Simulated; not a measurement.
# Polytypes of InP

Each stacking of close-packed layers was relaxed in full (another structure type may lie lower); h and c name layers with hexagonal and cubic neighbours, and n counts the layers along c. The k-point meshes leave errors of the order of half a meV per atom in these differences.

Level of theory: PBE (plane waves to 420 eV, PAW). Spin–orbit coupling is left out; PBE gaps are too small against experiment.

| polytype (h, c layers) | hexagonality (%) | space group | a (Å) | c/(n a) | E − E(3C), PBE (meV/atom) | PBE gap (eV) | HSE06 gap (eV) |
|---|---|---|---|---|---|---|---|
| 6H (hcchcc) | 33 | P6_3mc | 4.211 | 0.8178 | +1.8 | – | – |
| 10H (hccchhhccc) | 40 | P3m1 | 4.211 | 0.8181 | +2.2 | – | – |
| 7H (hcchhch) | 57 | P3m1 | 4.210 | 0.8188 | +3.1 | – | – |
| 10H (hcchchhhhc) | 60 | P3m1 | 4.210 | 0.8189 | +3.2 | – | – |
| 18R (hcchhh) | 67 | R3m | 4.209 | 0.8192 | +3.6 | – | – |
| 8H (hchhhhhc) | 75 | P3m1 | 4.208 | 0.8195 | +4.1 | – | – |
| 15R (hchhh) | 80 | R3m | 4.208 | 0.8197 | [?] | – | – |

Question: Some entries are withheld; supply them.

Answer: 
- 15R (hchhh), E − E(3C), PBE (meV/atom): +4.4
